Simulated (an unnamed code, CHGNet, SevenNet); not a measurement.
ZrMo2 (Fd-3m, No. 227): equilibrium lattice constant a by level of theory

No measured value is used here.

```json
[
 {"level (code)": "CHGNet 0.3.0 (CHGNet)", "value (Å)": "7.628"},
 {"level (code)": "SevenNet-0 (SevenNet)", "value (Å)": "7.627"},
 {"level (code)": "SevenNet-l3i5 (SevenNet)", "value (Å)": "7.630"},
 {"level (code)": "LDA (unnamed code)", "value (Å)": "7.482"},
 {"level (code)": "PBE (unnamed code)", "value (Å)": "7.611"},
 {"level (code)": "PBEsol (unnamed code)", "value (Å)": "7.532"}
]
```

CHGNet 0.3.0, SevenNet-0, SevenNet-l3i5, LDA, PBE, PBEsol: the relaxation could not lower the start's symmetry, so the cell can be a saddle point above a distorted one. The unnamed code's density-functional and Hartree–Fock values are scalar-relativistic unless marked +SOC, with PAW data made under PBE.

Machine-learned potentials (CHGNet 0.3.0, SevenNet-0, SevenNet-l3i5) are trained on DFT data, which may include these solids.

The unnamed code is a first-principles code.
